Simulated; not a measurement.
**GaSe (R3m, No. 160, 4 atoms in the cell; start mp-11342; a measured phase of this formula has another space group)**

The numbers are results of r²SCAN+rVV10 (plane waves, PAW), not measurements.

Settings: plane-wave cutoff 560 eV, 10×10×10 k mesh, Fermi–Dirac smearing 0.01 eV, scalar-relativistic PAW data made under PBE.

Cell (relaxed at this level):

```cif
data_Ga2Se2
_chemical_formula_sum 'Ga2 Se2'
_space_group_name_H-M_alt 'P 1'
_space_group_IT_number 1
_cell_length_a 8.32040
_cell_length_b 8.32040
_cell_length_c 8.32040
_cell_angle_alpha 26.083
_cell_angle_beta 26.083
_cell_angle_gamma 26.083
loop_
_space_group_symop_operation_xyz
  'x, y, z'
loop_
_atom_site_label
_atom_site_type_symbol
_atom_site_fract_x
_atom_site_fract_y
_atom_site_fract_z
_atom_site_occupancy
Ga1 Ga 0.94936 0.94936 0.94936 1
Ga2 Ga 0.05029 0.05029 0.05029 1
Se1 Se 0.23471 0.23471 0.23471 1
Se2 Se 0.43166 0.43166 0.43166 1
```

```json
{
 "band_gap": "1.43 eV (direct)",
 "Γ–Γ gap": "3.68 eV"
}
```

Spin–orbit coupling is not included.

A start named mp-… is a Materials Project structure, which need not be a measured phase.

The program is a quantum-chemistry and plane-wave code.
